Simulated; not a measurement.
**BAs: carrier doping**

Start from BAs in the zinc blende structure (space group F-43m, No. 216; a = 4.809 Å).

Carriers are added at fixed cell with a uniform background; the Fermi–Dirac width is that of 300 K.

Level of theory: plane-wave PAW DFT at the PBE level (unnamed code 420 eV), no spin-orbit coupling.

Notes on the quantities. Fermi level from band edge: Fermi level relative to the doped band's edge (positive inside the band; to 0.05 eV).

| change | gap between the host's bands | Fermi level from band edge |
|---|---|---|
| undoped | 1.21 eV | – |
| electrons 1.0×10^21 cm⁻³ | 1.20 eV | +0.25 eV |
| electrons 2.0×10^21 cm⁻³ | 1.18 eV | +0.40 eV |
| electrons 3.0×10^21 cm⁻³ | 1.17 eV | +0.50 eV |
| electrons 5.0×10^21 cm⁻³ | 1.15 eV | +0.65 eV |
| holes 1.0×10^21 cm⁻³ | 1.22 eV | +0.30 eV |
| holes 2.0×10^21 cm⁻³ | 1.24 eV | +0.50 eV |
| holes 3.0×10^21 cm⁻³ | 1.26 eV | +0.65 eV |
| holes 5.0×10^21 cm⁻³ | 1.29 eV | +0.85 eV |

Carriers are added with a uniform compensating background; total energy and stress of such cells depend on the potential's zero and are not compared; many-body gap narrowing is missing at this level. Relaxations started from symmetric cells, and stability against distortions was not tested.
